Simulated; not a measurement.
Take FeB4 (space group Pnnm, No. 58; a = 4.4651 Å, b = 5.2606 Å, c = 2.9887 Å; non-magnetic) as the base. Axes: x, y, z lie along a, b, c of the conventional cell.

Computed with PBEsol (plane waves to 420 eV, PAW, scalar-relativistic without spin-orbit coupling).

One change was made to it. Results:

The shortest interatomic distance decreases by 0.006 Å (1.699 Å → 1.693 Å); the energy goes up by 5.1 meV/atom; the pressure (mean of the normal stresses) goes from zero to 6.1 GPa.

**Question.** Which change produced these results?
A. strain tensor (xx, yy, zz, yz, xz, xy) = (+0.65, −2.08, +0.63, +0.04, −0.09, +0.62) %
B. isotropic strain −5.31 %
C. uniaxial strain ε_xx = −2.28 %

**Answer.** C, uniaxial strain ε_xx = −2.28 %. For comparison, the energy relative to the base in the other runs: strain tensor (xx, yy, zz, yz, xz, xy) = (+0.65, −2.08, +0.63, +0.04, −0.09, +0.62) % gives +8.1 meV/atom; isotropic strain −5.31 % gives +194 meV/atom.

The k-mesh was thinned below the usual density for a cell of low symmetry. Without a gap, meshes like the base's 9×8×14 leave anisotropic stresses uncertain by several tenths of a GPa, and small strain energies with them. Relaxations started from symmetric cells, and stability against distortions was not tested. Competing phases were not computed, and the real material may leave this structure well within this range. Starting moments died away, wholly or in part, for the base; another magnetic solution may exist. All final runs are without spin polarisation.

The program is a quantum-chemistry and plane-wave code.
